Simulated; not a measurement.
Base system: BeS in the zinc blende structure (space group F-43m, No. 216; a = 4.838 Å).

Structures relaxed with PBEsol (PAW; 420 eV plane waves; without spin-orbit coupling).

Base:

Simulated powder pattern, Cu Kα1, λ = 1.54056 Å (kinematic, ideal powder, no thermal factors, no anomalous dispersion; the 10 strongest lines at most, above 2 %, up to 2θ = 90°):

```json
[
 {"2θ (°)": "32.02", "I/Imax (%)": "100", "hkl": "(111)"},
 {"2θ (°)": "37.14", "I/Imax (%)": "30", "hkl": "(200)"},
 {"2θ (°)": "53.53", "I/Imax (%)": "40", "hkl": "(220)"},
 {"2θ (°)": "63.75", "I/Imax (%)": "34", "hkl": "(311)"},
 {"2θ (°)": "66.94", "I/Imax (%)": "6.1", "hkl": "(222)"},
 {"2θ (°)": "79.12", "I/Imax (%)": "6.4", "hkl": "(400)"},
 {"2θ (°)": "87.90", "I/Imax (%)": "15", "hkl": "(331)"}
]
```

After one change:

Simulated powder pattern, Cu Kα1, λ = 1.54056 Å (kinematic, ideal powder, no thermal factors, no anomalous dispersion; the 10 strongest lines at most, above 2 %, up to 2θ = 90°):

```csv
2θ (°),I/Imax (%)
10.13,67
20.34,15
29.86,22
30.71,26
31.61,100
36.40,16
43.37,24
51.84,40
53.01,32
62.52,17
```

**Question.** Which of these changes matches the shifts?
A. x(Cu) = 0.667, 6 atoms, I-4m2
B. x(Cu) = 0.333, 6 atoms, P3m1
C. x(Cu) = 0.5, 4 atoms, R3m
D. x(Cu) = 0.75, 8 atoms, P-43m

**Answer.** B, x(Cu) = 0.333, 6 atoms, P3m1. Its volume per atom is 15.01 Å³ against 14.15 Å³, and its space group is P3m1 (No. 156).

Each cell is one ordered arrangement of few atoms, which overstates ordering effects compared with a random alloy. Whether these cells are dynamically stable was not tested. All final runs are without spin polarisation. An odd electron count without spin: Be2CuS3, BeCu3S4 and BeCuS2.
